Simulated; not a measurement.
Consider this model of liquid or glassy (it is in mid-quench) C$_{80}$. The frame is taken from the quench, at a set temperature of 2025 K (mean kinetic temperature of the ramp that ends there 3868 K), run with the CHGNet potential and a short-range wall. The volume is set by the preparation, not predicted. It is a model cell: composition and starting density were chosen by hand, and all elements were melted together. Levels lie close to the Fermi energy in this frame, and no moments were tried. The stretch lasted under a few ps.

```yaml
crystal:
  lattice:
    - [9.14245, 0.00000, 0.00000]
    - [0.00000, 9.14245, 0.00000]
    - [0.00000, 0.00000, 9.14245]
  atoms:
    - { symbol: C, position: [0.37126, 0.52601, 0.81477] }
    - { symbol: C, position: [0.22724, 0.00852, 0.94362] }
    - { symbol: C, position: [0.64791, 0.42651, 0.55819] }
    - { symbol: C, position: [0.22667, 0.85514, 0.89173] }
    - { symbol: C, position: [0.73212, 0.99839, 0.32280] }
    - { symbol: C, position: [0.96264, 0.61421, 0.17885] }
    - { symbol: C, position: [0.80269, 0.25178, 0.94014] }
    - { symbol: C, position: [0.68631, 0.59696, 0.93468] }
    - { symbol: C, position: [0.31185, 0.25304, 0.02905] }
    - { symbol: C, position: [0.60979, 0.28387, 0.58359] }
    - { symbol: C, position: [0.11082, 0.65669, 0.72391] }
    - { symbol: C, position: [0.71325, 0.92568, 0.95179] }
    - { symbol: C, position: [0.77068, 0.88300, 0.42167] }
    - { symbol: C, position: [0.52571, 0.55128, 0.16201] }
    - { symbol: C, position: [0.73940, 0.99985, 0.83588] }
    - { symbol: C, position: [0.32358, 0.38276, 0.23456] }
    - { symbol: C, position: [0.66507, 0.55343, 0.51185] }
    - { symbol: C, position: [0.10814, 0.31982, 0.54333] }
    - { symbol: C, position: [0.00038, 0.88391, 0.55295] }
    - { symbol: C, position: [0.24261, 0.10752, 0.81576] }
    - { symbol: C, position: [0.27750, 0.62300, 0.35097] }
    - { symbol: C, position: [0.46514, 0.43488, 0.89360] }
    - { symbol: C, position: [0.71282, 0.34781, 0.83710] }
    - { symbol: C, position: [0.96127, 0.84793, 0.04824] }
    - { symbol: C, position: [0.17300, 0.06848, 0.67870] }
    - { symbol: C, position: [0.21345, 0.52786, 0.79357] }
    - { symbol: C, position: [0.20283, 0.13126, 0.40717] }
    - { symbol: C, position: [0.95781, 0.09670, 0.24433] }
    - { symbol: C, position: [0.98684, 0.22424, 0.13931] }
    - { symbol: C, position: [0.65376, 0.56046, 0.25928] }
    - { symbol: C, position: [0.83618, 0.95309, 0.07335] }
    - { symbol: C, position: [0.46313, 0.41027, 0.15411] }
    - { symbol: C, position: [0.08068, 0.83079, 0.10678] }
    - { symbol: C, position: [0.05323, 0.36448, 0.69066] }
    - { symbol: C, position: [0.62322, 0.80816, 0.36722] }
    - { symbol: C, position: [0.02527, 0.61973, 0.59841] }
    - { symbol: C, position: [0.29209, 0.26691, 0.16355] }
    - { symbol: C, position: [0.62692, 0.47459, 0.89429] }
    - { symbol: C, position: [0.91850, 0.23650, 0.01389] }
    - { symbol: C, position: [0.48403, 0.76631, 0.99811] }
    - { symbol: C, position: [0.35717, 0.77473, 0.11391] }
    - { symbol: C, position: [0.88679, 0.29659, 0.41232] }
    - { symbol: C, position: [0.36352, 0.74118, 0.26592] }
    - { symbol: C, position: [0.45759, 0.84459, 0.33186] }
    - { symbol: C, position: [0.95958, 0.19361, 0.48379] }
    - { symbol: C, position: [0.63652, 0.23147, 0.42318] }
    - { symbol: C, position: [0.59229, 0.68019, 0.04990] }
    - { symbol: C, position: [0.23458, 0.25283, 0.86129] }
    - { symbol: C, position: [0.05459, 0.14922, 0.36982] }
    - { symbol: C, position: [0.13811, 0.70248, 0.35753] }
    - { symbol: C, position: [0.78067, 0.10144, 0.73224] }
    - { symbol: C, position: [0.11541, 0.93062, 0.65083] }
    - { symbol: C, position: [0.75231, 0.30773, 0.34779] }
    - { symbol: C, position: [0.43812, 0.34151, 0.01090] }
    - { symbol: C, position: [0.43734, 0.92340, 0.08449] }
    - { symbol: C, position: [0.30651, 0.07233, 0.33494] }
    - { symbol: C, position: [0.75823, 0.44980, 0.25615] }
    - { symbol: C, position: [0.15725, 0.37616, 0.80234] }
    - { symbol: C, position: [0.31595, 0.00137, 0.10013] }
    - { symbol: C, position: [0.98164, 0.41349, 0.35803] }
    - { symbol: C, position: [0.26063, 0.45765, 0.35189] }
    - { symbol: C, position: [0.05292, 0.72390, 0.49359] }
    - { symbol: C, position: [0.66432, 0.65357, 0.36654] }
    - { symbol: C, position: [0.92640, 0.49005, 0.23541] }
    - { symbol: C, position: [0.11959, 0.41082, 0.40136] }
    - { symbol: C, position: [0.14689, 0.82155, 0.75292] }
    - { symbol: C, position: [0.90373, 0.68531, 0.04704] }
    - { symbol: C, position: [0.86896, 0.94707, 0.51217] }
    - { symbol: C, position: [0.18411, 0.17854, 0.56730] }
    - { symbol: C, position: [0.84678, 0.61515, 0.92536] }
    - { symbol: C, position: [0.94631, 0.48655, 0.68483] }
    - { symbol: C, position: [0.86552, 0.56343, 0.78448] }
    - { symbol: C, position: [0.83275, 0.04561, 0.20054] }
    - { symbol: C, position: [0.21262, 0.77715, 0.03463] }
    - { symbol: C, position: [0.86407, 0.07918, 0.59396] }
    - { symbol: C, position: [0.30432, 0.13044, 0.19740] }
    - { symbol: C, position: [0.67999, 0.25252, 0.71245] }
    - { symbol: C, position: [0.57436, 0.09638, 0.41043] }
    - { symbol: C, position: [0.45573, 0.00514, 0.38243] }
    - { symbol: C, position: [0.07387, 0.71132, 0.21954] }
```

The numbers are results of PBE, scalar-relativistic without spin-orbit coupling (plane waves to 420 eV, PAW), not measurements. Sampling: one k-point at (1/4, 1/4, 1/4); Fermi-Dirac width 0.1 eV; no spin polarisation. One k-point is coarse where levels lie close to the Fermi energy, as here: forces can move by some tenths of an eV/Å on a denser mesh.

What static pressure (without the ions' kinetic part) does the frame have on this sampling and cutoff?

6.81 GPa

What forces act on the atoms?


```json
[
 {"atom": "C1", "Fx": "-2.35", "Fy": "-0.20", "Fz": "0.80"},
 {"atom": "C2", "Fx": "3.45", "Fy": "-2.46", "Fz": "-1.75"},
 {"atom": "C3", "Fx": "-1.91", "Fy": "4.25", "Fz": "-0.23"},
 {"atom": "C4", "Fx": "-3.12", "Fy": "0.88", "Fz": "-0.60"},
 {"atom": "C5", "Fx": "-2.00", "Fy": "-0.29", "Fz": "-1.70"},
 {"atom": "C6", "Fx": "1.09", "Fy": "5.34", "Fz": "-4.24"},
 {"atom": "C7", "Fx": "-1.14", "Fy": "3.33", "Fz": "-3.12"},
 {"atom": "C8", "Fx": "0.09", "Fy": "2.85", "Fz": "4.22"},
 {"atom": "C9", "Fx": "3.46", "Fy": "3.56", "Fz": "-15.54"},
 {"atom": "C10", "Fx": "2.10", "Fy": "1.52", "Fz": "-2.35"},
 {"atom": "C11", "Fx": "3.21", "Fy": "1.41", "Fz": "1.50"},
 {"atom": "C12", "Fx": "3.15", "Fy": "1.98", "Fz": "1.20"},
 {"atom": "C13", "Fx": "-6.18", "Fy": "0.66", "Fz": "-3.12"},
 {"atom": "C14", "Fx": "3.08", "Fy": "2.17", "Fz": "0.06"},
 {"atom": "C15", "Fx": "-0.18", "Fy": "-0.37", "Fz": "0.30"},
 {"atom": "C16", "Fx": "5.01", "Fy": "6.30", "Fz": "4.42"},
 {"atom": "C17", "Fx": "0.24", "Fy": "2.34", "Fz": "-2.45"},
 {"atom": "C18", "Fx": "0.56", "Fy": "-2.74", "Fz": "3.29"},
 {"atom": "C19", "Fx": "1.10", "Fy": "-2.50", "Fz": "-2.37"},
 {"atom": "C20", "Fx": "-3.23", "Fy": "0.10", "Fz": "2.14"},
 {"atom": "C21", "Fx": "-0.95", "Fy": "-1.05", "Fz": "-1.05"},
 {"atom": "C22", "Fx": "1.75", "Fy": "2.80", "Fz": "-2.19"},
 {"atom": "C23", "Fx": "0.59", "Fy": "-3.29", "Fz": "1.10"},
 {"atom": "C24", "Fx": "-13.65", "Fy": "1.06", "Fz": "-4.22"},
 {"atom": "C25", "Fx": "1.47", "Fy": "2.09", "Fz": "-0.17"},
 {"atom": "C26", "Fx": "1.16", "Fy": "0.74", "Fz": "0.95"},
 {"atom": "C27", "Fx": "-5.16", "Fy": "1.01", "Fz": "5.81"},
 {"atom": "C28", "Fx": "8.66", "Fy": "6.63", "Fz": "-1.15"},
 {"atom": "C29", "Fx": "0.93", "Fy": "-3.10", "Fz": "0.10"},
 {"atom": "C30", "Fx": "-1.62", "Fy": "-2.52", "Fz": "-3.94"},
 {"atom": "C31", "Fx": "-1.00", "Fy": "-2.54", "Fz": "-3.42"},
 {"atom": "C32", "Fx": "-1.99", "Fy": "2.40", "Fz": "-1.06"},
 {"atom": "C33", "Fx": "12.49", "Fy": "-3.00", "Fz": "4.97"},
 {"atom": "C34", "Fx": "-2.41", "Fy": "2.27", "Fz": "-2.26"},
 {"atom": "C35", "Fx": "1.09", "Fy": "-1.54", "Fz": "1.14"},
 {"atom": "C36", "Fx": "1.22", "Fy": "-1.59", "Fz": "3.03"},
 {"atom": "C37", "Fx": "-8.08", "Fy": "-5.19", "Fz": "4.57"},
 {"atom": "C38", "Fx": "-1.87", "Fy": "-4.63", "Fz": "-3.04"},
 {"atom": "C39", "Fx": "-0.59", "Fy": "0.78", "Fz": "0.44"},
 {"atom": "C40", "Fx": "-2.93", "Fy": "4.22", "Fz": "3.11"},
 {"atom": "C41", "Fx": "-2.52", "Fy": "-1.95", "Fz": "-2.51"},
 {"atom": "C42", "Fx": "-2.27", "Fy": "5.89", "Fz": "-2.43"},
 {"atom": "C43", "Fx": "0.38", "Fy": "-3.36", "Fz": "1.21"},
 {"atom": "C44", "Fx": "6.07", "Fy": "4.38", "Fz": "3.29"},
 {"atom": "C45", "Fx": "-0.44", "Fy": "-2.11", "Fz": "5.63"},
 {"atom": "C46", "Fx": "-2.26", "Fy": "-1.46", "Fz": "3.15"},
 {"atom": "C47", "Fx": "0.52", "Fy": "-4.27", "Fz": "-1.29"},
 {"atom": "C48", "Fx": "0.57", "Fy": "0.48", "Fz": "2.74"},
 {"atom": "C49", "Fx": "-1.81", "Fy": "-5.04", "Fz": "-2.04"},
 {"atom": "C50", "Fx": "0.11", "Fy": "-0.11", "Fz": "3.63"},
 {"atom": "C51", "Fx": "-1.42", "Fy": "1.81", "Fz": "-3.49"},
 {"atom": "C52", "Fx": "-0.74", "Fy": "-0.47", "Fz": "0.60"},
 {"atom": "C53", "Fx": "-0.47", "Fy": "2.38", "Fz": "-1.31"},
 {"atom": "C54", "Fx": "-1.30", "Fy": "-0.15", "Fz": "1.08"},
 {"atom": "C55", "Fx": "2.88", "Fy": "-3.17", "Fz": "-0.25"},
 {"atom": "C56", "Fx": "6.25", "Fy": "-1.76", "Fz": "1.50"},
 {"atom": "C57", "Fx": "3.31", "Fy": "-3.53", "Fz": "0.73"},
 {"atom": "C58", "Fx": "1.54", "Fy": "-0.18", "Fz": "0.81"},
 {"atom": "C59", "Fx": "-2.29", "Fy": "6.71", "Fz": "-5.08"},
 {"atom": "C60", "Fx": "-0.88", "Fy": "0.48", "Fz": "-3.11"},
 {"atom": "C61", "Fx": "0.86", "Fy": "4.04", "Fz": "-1.75"},
 {"atom": "C62", "Fx": "-1.00", "Fy": "1.95", "Fz": "-2.79"},
 {"atom": "C63", "Fx": "-0.13", "Fy": "1.54", "Fz": "6.68"},
 {"atom": "C64", "Fx": "-6.25", "Fy": "-5.27", "Fz": "4.14"},
 {"atom": "C65", "Fx": "1.38", "Fy": "-1.44", "Fz": "4.74"},
 {"atom": "C66", "Fx": "2.63", "Fy": "-3.77", "Fz": "2.63"},
 {"atom": "C67", "Fx": "1.64", "Fy": "1.69", "Fz": "1.09"},
 {"atom": "C68", "Fx": "4.72", "Fy": "-2.83", "Fz": "4.36"},
 {"atom": "C69", "Fx": "0.86", "Fy": "-0.05", "Fz": "-2.32"},
 {"atom": "C70", "Fx": "-3.71", "Fy": "-1.04", "Fz": "-3.87"},
 {"atom": "C71", "Fx": "0.94", "Fy": "1.44", "Fz": "-1.25"},
 {"atom": "C72", "Fx": "3.19", "Fy": "-1.13", "Fz": "2.04"},
 {"atom": "C73", "Fx": "-4.84", "Fy": "-4.52", "Fz": "1.22"},
 {"atom": "C74", "Fx": "-0.03", "Fy": "1.18", "Fz": "0.19"},
 {"atom": "C75", "Fx": "-0.21", "Fy": "3.00", "Fz": "-0.12"},
 {"atom": "C76", "Fx": "-0.28", "Fy": "-7.24", "Fz": "0.12"},
 {"atom": "C77", "Fx": "2.21", "Fy": "-2.71", "Fz": "3.58"},
 {"atom": "C78", "Fx": "1.19", "Fy": "-2.61", "Fz": "-4.20"},
 {"atom": "C79", "Fx": "-3.15", "Fy": "-1.13", "Fz": "-1.02"},
 {"atom": "C80", "Fx": "-0.77", "Fy": "0.60", "Fz": "0.51"}
]
```
(forces in eV/Å)
